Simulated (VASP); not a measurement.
# GaSb: energy against the displacement of an atom

GaSb (zinc blende, F-43m, 27.682 Å³/atom and stress up to 0.12 GPa in the relaxed cell, cube axes along x, y and z) under a displacement u of the Sb atom at (1.513, 1.513, 1.513) Å, one of 2 in the cell, and of all its periodic images, along (1, 1, 1). LDA in VASP (plane waves, PAW), 480 eV, 10×10×10 Γ-centred mesh, Gaussian smearing 0.05 eV; the cell and the other atoms are held.

Here u stands for displacement and y for E less E0.

```
displacement (Å)  E less E0 (meV/cell)
----------------  --------------------
-0.180                               ?
-0.070                            22.2
-0.040                             7.0
-0.020                             1.7
0.000                              0.0
0.020                              1.7
0.040                              6.4
0.070                             19.1
```

Fit y of the 7 rows that show it with a parabola. Least squares gives y = -0.01 - 17.46·u + 4213.8·u². Residuals (row less fit): 0.34, -0.43, -0.32, 0.01, 0.37, 0.37, -0.32; standard error 0.44 (degrees of freedom: 4). Twice the quadratic coefficient is the force constant of this zone-centre displacement, 8.4 ± 0.2 eV/Å².

### Question
Predict the withheld y at u = -0.180 from the fit, and compare with the calculation.

### Answer
y = -0.01 - 17.46 × (-0.18) + 4213.8 × (-0.18)² = 139.66 meV/cell. The calculation gives 163.4 meV/cell, 23.74 meV/cell above the prediction (14.5 % of the range of y in the table). The row lies outside the fitted rows, so this is an extrapolation. From the scatter of the fitted rows alone, a prediction at this place has a standard error of 2.75 meV/cell, so the miss is 8.6 times that.

A polynomial of degree 3 through the 12 other runs of the series gives 162.7 there, so most of the miss is curvature that the fit leaves out. This level leaves no gap over 0.05 eV at displacement -0.180, -0.070, -0.040, 0.020, 0.040 Å. Spin-orbit coupling is left out, which can shift these values for the heavy elements here. Rows are the converged runs of the series near zero and its far end, less any whose ions stayed unrelaxed beside relaxed ones; series whose fitted rows scatter by over a few per cent of the range, as at a crossing or softening among them, aren't shown in this form. Most that stay on the fit to the last digits aren't either.
